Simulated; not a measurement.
## Response to strain in AlCo

Base system: AlCo in the CsCl type structure (space group Pm-3m, No. 221; weakly magnetic (sensitive to the mesh); relaxed with 0.1 eV smearing).

```xyz
2
Lattice="2.8240 0.0000 0.0000 0.0000 2.8240 0.0000 0.0000 0.0000 2.8240" Properties=species:S:1:pos:R:3 pbc="T T T"
Al     0.0000     0.0000     0.0000
Co     1.4120     1.4120     1.4120
```

Cartesian axes are those of the cell as printed.

Strains are applied to the cell and any free atomic positions relax; under stress the whole cell relaxes.

The values are results of r2SCAN, no spin-orbit coupling, earlier PAW set, not measurements.

Candidates:
(a) isotropic strain +1.28 %
(b) isotropic strain +1.41 %
(c) uniaxial stress, 0.5 GPa tension along z

Notes on the quantities. energy relative to the base: free energy F.

Q: Order them by energy relative to the base, lowest first.

A: (c) uniaxial stress, 0.5 GPa tension along z (0.0 meV/atom), (a) isotropic strain +1.28 % (+9.6 meV/atom), (b) isotropic strain +1.41 % (+12 meV/atom)

Other magnetic orders, which the real material may have, were not ruled out. Beyond what the load breaks, stability against distortions was not tested. Starting moments died away, wholly or in part, for the base; another magnetic solution may exist.
